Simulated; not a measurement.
**A computed series for SiC: point defects**

The reference is a 16-atom supercell of SiC in the zinc blende structure (space group F-43m, No. 216; a = 4.356 Å) at its relaxed geometry.

One neutral defect a cell, atoms relaxed at fixed cell.

Computed with r2SCAN (plane waves to 500 eV, PAW, no spin-orbit coupling).

```csv
variant,pressure,largest displacement of a host atom from its site in the perfect cell
perfect supercell,0.0 GPa,–
C on a Si site (antisite),___,___
C vacancy,___,___
"Al on a Si site, symmetric start",4.7 GPa,0.07 Å
"Si vacancy, symmetric start",1.4 GPa,0.17 Å
"Si interstitial (started 1.78 Å from the nearest host atom), symmetric start",14.9 GPa,0.14 Å
```

Question: Some entries are withheld; estimate them.

Answer: 
- C on a Si site (antisite), pressure: -11.5 GPa
- C on a Si site (antisite), largest displacement of a host atom from its site in the perfect cell: 0.13 Å
- C vacancy, pressure: -0.8 GPa
- C vacancy, largest displacement of a host atom from its site in the perfect cell: 0.01 Å

Perfect SiC is non-magnetic; the defect cells' magnetic states are those reached from the starting moments. The cell is small, so the values are those of an ordered compound at a high defect concentration; dilute-limit values will differ. The mesh was chosen for an insulator and is coarse for gapless cells, such as the one with the C vacancy. Defects with a symmetric start kept the site's symmetry and may sit on a saddle; the others started slightly shaken. Starting moments died away, wholly or in part, for C on a Si site (antisite) and Si interstitial (started 1.78 Å from the nearest host atom); another magnetic solution may exist.

The program is a code for electronic structure.
